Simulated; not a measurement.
Base system: CsPbBr3 in the cubic perovskite structure (space group Pm-3m, No. 221; a = 6.003 Å). Axes: x, y, z lie along the cube axes.

Computed with Kohn–Sham DFT with the PBE functional, run with PAW and 420 eV plane waves, no spin-orbit coupling.

Strains are applied to the cell and any free atomic positions relax.

One change was made to it. Results:

```json
[
 {"quantity": "shortest interatomic distance", "base": "3.001 Å", "after": "2.983 Å"},
 {"quantity": "energy relative to the base (free energy F)", "base": "0 meV/atom", "after": "+0.2 meV/atom"},
 {"quantity": "band gap", "base": "1.78 eV", "after": "1.75 eV"}
]
```

Question: Which change produced these results?
(A) uniaxial strain ε_zz = −2.40 %
(B) uniaxial strain ε_zz = −1.80 %
(C) uniaxial strain ε_zz = −0.60 %

Answer: C, uniaxial strain ε_zz = −0.60 %. For comparison, the band gap in the other runs: uniaxial strain ε_zz = −1.80 % gives 1.68 eV; uniaxial strain ε_zz = −2.40 % gives 1.64 eV.

Spin-orbit coupling, missing from the scalar runs, can matter with Pb. Stability against distortions was not tested. Many cubic perovskites are stable only at high temperature; tilts and polar distortions were not tested. This is not the structure that CsPbBr3 has at room temperature and ambient pressure.
